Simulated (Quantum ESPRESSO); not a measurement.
**A short convergence ladder for Pt3Ti (P4mm, 4 atoms in the cell)**

```
Pt3Ti
1.0
    3.93960     0.00000     0.00000
    0.00000     3.93960     0.00000
    0.00000     0.00000     3.93960
Ti Pt
1 3
Cartesian
  0.00000   0.00000   0.05000
  0.00000   1.96980   1.96980
  1.96980   0.00000   1.96980
  1.96980   1.96980   0.00000
```

Base method: PBE, SSSP 1.1.2 efficiency (PBE) pseudopotentials (plane waves; Quantum ESPRESSO).

Base settings: ecutwfc = 50 Ry; ecutrho = 400 Ry; occupations = smearing; smearing = gaussian; degauss = 0.0073499 Ry; potentials = {Ti: ti_pbe_v1.4.uspp.F.UPF, Pt: pt_pbe_v1.4.uspp.F.UPF}; K_POINTS = automatic 4 4 4 0 0 0; conv_thr = 1e-10 Ry; mixing_beta = 0.4.

The count of work is k-points × plane waves × bands × iterations; it is no time. Core times come from one kind of shared machine, to one figure; runs under 30 s give none.

**The k-point mesh**

The second cell is the first with its lattice scaled by 0.98.

Only quantities that move along the ladder and can be compared are tabulated.

```csv
K_POINTS,free energy less the last step's (meV/atom),energy of the compressed cell less the first (meV/atom),pressure (GPa),largest difference of a force vector from the last step's (eV/Å),count of work / last,core time / last (rough)
automatic 2 2 2 0 0 0,222.84,59.06,2.34,0.074,0.18,0.4
automatic 4 4 4 0 0 0,-3.06,50.61,0.83,0.023,0.32,0.4
automatic 5 5 5 0 0 0,1.22,51.63,1.08,0.001,0.40,0.4
automatic 7 7 7 0 0 0,0.00,51.98,1.12,0.000,1.0,1
```

Coarsest K_POINTS that holds the pressure within 0.5 GPa of the last step, with all finer ones: automatic 4 4 4 0 0 0, at 0.32 of the last step's count of work and about 0.4 of the last step's time; the step before is off by 1.2 GPa.

Coarsest K_POINTS that holds the forces within 0.02 eV/Å of the last step, with all finer ones: automatic 5 5 5 0 0 0, at 0.40 of the last step's count of work and about 0.4 of the last step's time; the step before is off by 0.023 eV/Å.

Coarsest K_POINTS that holds the free energy within 5 meV/atom of the last step, with all finer ones: automatic 4 4 4 0 0 0, at 0.32 of the last step's count of work and about 0.4 of the last step's time; the step before is off by 220 meV/atom.

On the base run: the starting cell has typed, rounded lattice constants, without a prior relaxation at this level. Its lattice was rescaled by up to half a per cent. One atom was moved a little off its site on purpose. Spin polarisation is off. Without a gap this mesh is coarse (it stands for a supercell whose shortest vector is 16 Å).
